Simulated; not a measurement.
Base system: Ti in the hcp (Mg type) structure (space group P6_3/mmc, No. 194; a = 2.939 Å, c = 4.650 Å).

The other end (x = 1) is Hf in the hcp (Mg type) structure (space group P6_3/mmc, No. 194): 22.54 Å³/atom, gap zero.

Calculations: PBE/PAW, without spin-orbit coupling.

For the base:

Volume per atom: 17.39 Å³

Modification: Hf replaces 50.0 % of the Ti, ordered in a cell of 8 atoms (starting symmetry P2_1/m) and fully relaxed.

Tabulated Pauling electronegativity and covalent radius: Ti 1.54, 1.60 Å; Hf 1.30, 1.75 Å.

Starting cell:

```yaml
crystal:
  lattice:
    - [0.00000, 0.00000, -4.86874]
    - [-4.61600, -2.66505, 0.00000]
    - [-3.07733, 5.33010, 0.00000]
  atoms:
    - { symbol: Ti, position: [0.25000, 0.83333, 0.25000] }
    - { symbol: Ti, position: [0.25000, 0.33333, 0.00000] }
    - { symbol: Hf, position: [0.25000, 0.83333, 0.75000] }
    - { symbol: Hf, position: [0.25000, 0.33333, 0.50000] }
    - { symbol: Ti, position: [0.75000, 0.66667, 0.00000] }
    - { symbol: Ti, position: [0.75000, 0.16667, 0.75000] }
    - { symbol: Hf, position: [0.75000, 0.66667, 0.50000] }
    - { symbol: Hf, position: [0.75000, 0.16667, 0.25000] }
```

Task: Estimate the effect on the volume per atom and mixing energy.

Result: The volume per atom increases by 2.60 Å³ (17.39 Å³ → 19.99 Å³); the mixing energy is +0.03 eV/atom (to 0.01 eV only: unlike meshes or grids).

Each cell is one ordered arrangement of few atoms, which overstates ordering effects compared with a random alloy. Whether these cells are dynamically stable was not tested. The final runs are not spin-polarised.
